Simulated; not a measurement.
Structures of equal composition on the (100) surface of rock-salt TaC: Ti on all Ta sites of the second plane; Ti on all Ta sites of the top plane. The slabs share one bottom face, and each structure is named by its start. These are constructed structures in small cells; real faces may alloy, dewet or reconstruct in larger ones, and not all known structures of the face are among them. Slabs of 12 atoms in a 1x1 cell, Fermi-Dirac smearing of 0.1 eV. Bottom of the slabs: a bare face, its two planes held. Relaxed from the named starts with such symmetry as they have, on meshes of like density; energies extrapolated to zero smearing; no spin-orbit coupling, no U. Spin-polarised runs, if any, are marked in brackets, and their order is one that fits the cell; the others ran without spin.

Host crystal: rock-salt TaC, a metal or without a clear band gap (PBE).

These are PBE (plane waves to 420 eV, PAW) values and carry that method's errors.

Put the candidates in order of energy per 1x1 cell, lowest first, for PBE.

Ti on all Ta sites of the second plane (0.000 eV), Ti on all Ta sites of the top plane (0.476 eV)
